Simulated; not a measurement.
Migration barriers: Se vacancy in Al2ZnSe4 (I-4), charge state +2

Defect migration in Al2ZnSe4 (I-4): Se vacancy, charge state +2. All values below come from PBE, PAW (plane waves to 420 eV).

Settings: 56 host sites, the relaxed PBE lattice, the Γ point alone, smearing 0.01 eV, spin-restricted, no image-charge correction. No zero-point or tunnelling terms. The charge state is imposed; whether it is stable for some Fermi level was not computed. Forms of the defect that were not tried may lie lower.

Barriers: single points on a 2×2×2 k-point mesh shifted by half a step at the bands' geometries (they differ from the bands' own by up to 0.22 eV, and are uncertain by about as much).

| Route | Start site over the lowest site run (eV) | Hop (Å) | Forward barrier (eV) | Backward barrier (eV) | Neighbours at the start | Neighbours at the saddle | Saddle order | Forward, on the band's own sampling (eV) |
|---|---|---|---|---|---|---|---|---|
| one Se atom jumps into the vacancy from a nearby Se site | 0.00 | 3.84 | 0.92 | 0.92 | Al at 2.34, Al at 2.43; Zn at 2.52 Å | Al at 2.32, Al at 2.82, Al at 2.86 Å | first order | 0.71 |
| one Se atom jumps into the vacancy from a nearby Se site | 0.00 | 3.94 | 1.17 | 1.17 | Al at 2.34, Al at 2.45; Zn at 2.55 Å | Al at 2.30, Al at 2.67, Al at 2.73 Å | first order | 0.95 |
| one Se atom jumps into the vacancy from a nearby Se site | 0.00 | 4.03 | 1.40 | 1.40 | Al at 2.34, Al at 2.46; Zn at 2.54 Å | Al at 2.26; Zn at 2.51 Å | first order | 1.23 |
| one Se atom jumps into the vacancy from a nearby Se site | 0.00 | 4.16 | 1.53 | 1.53 | 2 Al at 2.44; Zn at 2.43 Å | Al at 2.38; Zn at 2.33 Å | first order | 1.37 |
| one Se atom jumps into the vacancy from a nearby Se site | 0.00 | 3.61 | 1.84 | 1.84 | 2 Al at 2.42; Zn at 2.51 Å | Al at 2.45, Al at 2.53; Zn at 3.15 Å | first order | 1.62 |

Paths come from climbing-image nudged elastic band runs. Of the routes that converged and passed our checks, the lowest saddle point lies 0.92 eV above the lowest of the sites run (one Se atom jumps into the vacancy from a nearby Se site); other sites, such as split forms, and other routes may lie lower.
